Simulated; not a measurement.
Given:

```
Ge
1.0
    1.41056    -2.44312     0.00000
    1.41056     2.44312     0.00000
    0.00000     0.00000     2.66170
Ge
1
Direct
  0.50000   0.50000   0.00000
```

These are PBEsol, rigid bands (plane waves, PAW, scalar-relativistic) values and carry that method's errors. Cell: cell and atoms relaxed with PBEsol.

Question: For narrow interconnects the product ρ₀λ of bulk resistivity and mean free path ranks metals, the lower the better. What is it here?

Answer: 5.3 (x), 5.3 (y), 5.7 (z) ×10⁻¹⁶ Ω·m².

Question: And the Drude plasma energy and the root-mean-square Fermi velocity at 300 K?

Answer: 12.4 (x), 12.4 (y), 11.7 (z) eV; 1.6e6 m/s.

A metal at this level (no band gap); rigid bands, thermally averaged at 300 K, both spins. Spin-orbit coupling is left out. τ is one relaxation time for all states; the product of resistivity and mean free path takes one path for all states instead.

Ge (P6/mmm) is not the form stable at room temperature and pressure; it is a metastable, high-pressure, high- or low-temperature or hypothetical form.
